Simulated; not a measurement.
Consider BaTiO$_{3}$ (space group P4mm, No. 99; a = 3.985 Å, c = 4.201 Å).

Modification: hole doping at 2.0×10^22 cm⁻³ (1.33 per cell), with a uniform compensating background at fixed cell, the atoms relaxed, and a 300 K Fermi–Dirac width.

Method: PBE, scalar-relativistic without spin-orbit coupling.

Base, band edges from the VBM (valence, conduction): A 0.00, 3.99; M -0.03, 3.61; R -0.49, 3.50; X -1.31, 2.54; Z -0.71, 1.94; Γ -0.55, 1.84 eV.

Give the band edges at the high-symmetry points of the new zone, measured from its valence-band maximum.


| point | valence edge (eV) | conduction edge (eV) |
|---|---|---|
| Γ | -0.37 | 2.43 |
| X | -0.88 | 2.90 |
| M | -0.02 | 4.04 |
| Z | -0.62 | 2.50 |
| R | -0.21 | 3.83 |
| A | 0.00 | 4.44 |

The separation between the valence and conduction bands is 2.43 eV, indirect, A → Γ. The doped crystal is a metal: its Fermi level lies 0.47 eV below the valence-band maximum.

Charged cell with a jellium background: band edges are those of the host's band count, and energies are not comparable with the neutral cell. No symmetry-breaking start was tried, so stability is untested. Run without spin polarisation: BaTiO3.
